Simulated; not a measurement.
## Parameter sweep on H6N3CaK (P1, 44 atoms in the cell)

```
CELL_PARAMETERS angstrom
      6.76700     0.00000     0.00000
      0.00000    11.68000     0.00000
     -1.90348     0.00000     6.34462
ATOMIC_POSITIONS crystal
  H  0.75761 0.16727 0.55372
  H  0.23644 0.67157 0.95591
  H  0.23852 0.83237 0.43457
  H  0.74694 0.32554 0.04795
  H  0.45837 0.39999 0.16645
  H  0.54987 0.90742 0.35940
  H  0.55571 0.59632 0.85610
  H  0.46113 0.09405 0.64501
  N  0.20052 0.08923 0.17217
  N  0.78549 0.58525 0.32216
  N  0.79366 0.90501 0.82937
  N  0.21014 0.40830 0.69048
  N  0.93093 0.17209 0.57681
  N  0.08720 0.67734 0.94175
  N  0.07994 0.83571 0.43702
  N  0.94284 0.33636 0.06892
  Ca 0.17869 0.25769 0.41806
  Ca 0.82129 0.76411 0.10887
  Ca 0.81705 0.74547 0.58828
  Ca 0.18031 0.24754 0.91575
  H  0.58480 0.29261 0.28370
  H  0.40652 0.78609 0.20631
  H  0.41025 0.70928 0.70551
  H  0.56714 0.19648 0.78393
  H  0.09681 0.01842 0.21316
  H  0.91216 0.52078 0.28905
  H  0.87930 0.98608 0.78439
  H  0.08799 0.48126 0.72011
  H  0.99443 0.07841 0.60845
  H  0.99980 0.57514 0.88402
  H  0.99609 0.92519 0.38419
  H  0.98497 0.42794 0.11079
  N  0.42588 0.23514 0.23043
  N  0.56841 0.71044 0.25618
  N  0.58239 0.77635 0.78913
  N  0.41879 0.26926 0.69156
  K  0.26575 0.58676 0.28324
  K  0.74996 0.09003 0.20923
  K  0.75474 0.40650 0.72113
  K  0.26265 0.91455 0.76826
  H  0.39624 0.06340 0.28229
  H  0.61586 0.56553 0.21597
  H  0.63499 0.93753 0.73196
  H  0.37143 0.42820 0.75824
```

Base run A: the program with r2SCAN, default PAW files made with PBE, self-consistent single point.

Its settings: basis.ecutwfc = 500 eV; kpoints.mp_grid.grid = 3 2 3; kpoints.mp_grid.shift = 0.5 0.5 0.5; hamiltonian.xc = r2scan; hamiltonian.pseudopotentials = {kind: paw} (the program's default PAW files); scf.occupations.method = fermi_dirac; scf.occupations.width = 0.05 eV.

The starting cell comes from a database of published, mostly measured structures (it also holds non-ambient and calculated ones), without a prior relaxation at this level. Its atoms were displaced at random from the sites of space group no. 14. In the base run, with a pressure of about -5 GPa the cell is away from its equilibrium volume at this level. In the base run, forces exceed 1 eV/Å. Some H atoms lie too far from any N to be bonded to it, so this is a faulty, hypothetical arrangement and not the intact amide KCa(NH2)3, which is an insulator. The strong response to smearing belongs to this arrangement. No starting magnetic moments were set. The program's pressure includes its estimate of the finite-basis (Pulay) stress. A gap is left out here, as mesh or smearing make it unsure.

ΔF is the free energy per atom less that of run A. 

| run | scf.occupations.width | ΔF (meV/atom) | pressure (GPa) | largest force (eV/Å) | TS (meV/atom) |
|---|---|---|---|---|---|
| A | 0.05 eV | 0.00 | -5.46 | 7.807 | 1.0 |
| B | 0.025 eV | 0.28 | -5.46 | 7.808 | 0.1 |
| C | 0.2 eV | -10.5 | -5.24 | 7.762 | 24.2 |
| D | 0.5 eV | -72.2 | -4.51 | 7.575 | 139.4 |
| E | 0.8 eV | -176.5 | -3.56 | 7.317 | 337.2 |

Run D against A: The free energy drops by 72.2 meV/atom, the pressure goes from -5.46 to -4.51 GPa and the largest force goes from 7.807 to 7.575 eV/Å.

Run C against A: The free energy falls by 10.5 meV/atom, the pressure goes from -5.46 to -5.24 GPa and the largest force goes from 7.807 to 7.762 eV/Å.

Run E against A: The free energy goes down by 176 meV/atom, the pressure goes from -5.46 to -3.56 GPa and the largest force goes from 7.807 to 7.317 eV/Å.

Keys are those of the program.
